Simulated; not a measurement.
Nb2O5 (C2/m, No. 12, 7 atoms in the cell; start mp-1595): bulk modulus by level of theory

No measured value is used here.

```json
[
 {"level (code)": "LDA", "value (GPa)": "185", "cell (Å³/atom)": "13.56"},
 {"level (code)": "PBEsol", "value (GPa)": "159", "cell (Å³/atom)": "13.90"},
 {"level (code)": "r²SCAN", "value (GPa)": "[?]", "cell (Å³/atom)": "14.03"}
]
```

Question: Some entries are withheld; supply them.

Answer: 
- r²SCAN, value (GPa): 154

LDA, PBEsol, r²SCAN: the bulk modulus is −V dP/dV from two relaxed cells at ±2 % in volume. LDA, PBEsol, r²SCAN: the relaxation could not lower the start's symmetry, so the cell can be a saddle point above a distorted one. Each level is taken at its own relaxed cell. Cutoffs differ between the levels. The program's density-functional and Hartree–Fock values are scalar-relativistic unless marked +SOC, with PAW data made under PBE.

A start named mp-… is a Materials Project structure, which need not be a measured phase.
